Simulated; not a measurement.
**Worked sum: surface energy of the Bi(0001) slab, the mean of its two faces**

Subject: the surface energy of the Bi(0001) slab, the mean of its two faces. Reaction: 12 Bi (R-3m) → cell A.

A: a slab of Bi (R-3m) cut along (0001), 12 atoms, hexagonal cell of 4.58 Å (18.2 Å²), symmetry P-3m1 within 0.02 Å, 22.1 Å thick under 16 Å of vacuum, in-plane vectors held at the crystal's; planes from bottom to top: Bi × 12, in six layers with no bond between them; all atoms within 0.5 Å of the crystal's sites, in a cell too small to show a reconstruction; spin state with PBE: run without spin.

Method: PAW, neutral cells at 0 K with nuclei at rest, on structures from PBE. The program runs with its PAW set soft_1. Other levels take these structures. The lattices are those relaxed with PBE, so at other levels the solids can be strained, which adds to the spread. A dispersion term (D3(BJ), or D4 for r2SCAN) was computed beside these levels and is taken off wherever the name lacks it. The runs are scalar-relativistic, without spin-orbit coupling.

Total energies of the cells in eV, at zero smearing width. They compare only within one column; the weights balance every element.

```tsv
cell	atoms	weight	r2SCAN	PBEsol
A: Bi(0001) slab	12	+1	-148959.52353	-146932.70960
Bi (R-3m)	2	−6	-24826.65636	-24488.89499
```

r2SCAN: (-148959.52353) − 6 × (-24826.65636) = 0.4146 eV; dividing by 2 × 18.171 Å² and converting at 16.022 J/m² per eV/Å² gives 0.18 J/m².

PBEsol: (-146932.70960) − 6 × (-24488.89499) = 0.6604 eV; dividing by 2 × 18.171 Å² and converting at 16.022 J/m² per eV/Å² gives 0.29 J/m².
